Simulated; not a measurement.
# Pd: response to strain

Base system: Pd in the fcc (Cu type) structure (space group Fm-3m, No. 225; a = 3.841 Å; relaxed with 0.1 eV smearing).

Strains are applied to the cell and any free atomic positions relax.

Computed with LDA, no spin-orbit coupling.

Candidates:
(a) isotropic strain −1.50 %
(b) isotropic strain −0.50 %
(c) isotropic strain +1.00 %

Notes on the quantities. energy relative to the base: free energy F.

Question: Order them by energy relative to the base, lowest first.

Answer: (b) isotropic strain −0.50 % (+2.3 meV/atom), (c) isotropic strain +1.00 % (+8.6 meV/atom), (a) isotropic strain −1.50 % (+22 meV/atom)

No phonon test of stability was made. The final runs are not spin-polarised. Pd lies near a magnetic instability that expansion can trigger; it was not tested.
